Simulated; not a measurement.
For AlB2-type AlB2, RPBE (PAW) gives:

```
Quantity                    Value
-------------------  ------------
lattice parameter a       3.024 Å
c axis length             3.316 Å
cohesive energy      4.98 eV/atom
```

Problem. What does r²SCAN0 (plane waves, PAW) give for the same quantities?

Solution. 
- lattice constant a: 2.984 Å (falls by 1.3 %)
- lattice parameter c: 3.265 Å (drops by 1.5 %)
- cohesive energy: 5.30 eV/atom (goes up by 0.32 eV/atom)

For comparison: lattice constant a 3.006 Å (measured, 300 K, not corrected to a static lattice, Al-deficient sample, Al0.89B2; as tabulated in Loa et al. (2002), arXiv:cond-mat/0206051); lattice parameter c 3.255 Å (measured, 300 K, not corrected to a static lattice, Al-deficient sample, Al0.89B2; as tabulated in Loa et al. (2002), arXiv:cond-mat/0206051).

Changes are worked out from the printed values.

Unless a cell is named, each level is at its own relaxed cell (RPBE 8.75, r²SCAN0 8.39 Å³/atom).

The program's density-functional and Hartree–Fock values are scalar-relativistic unless marked +SOC, with PAW data made under PBE.
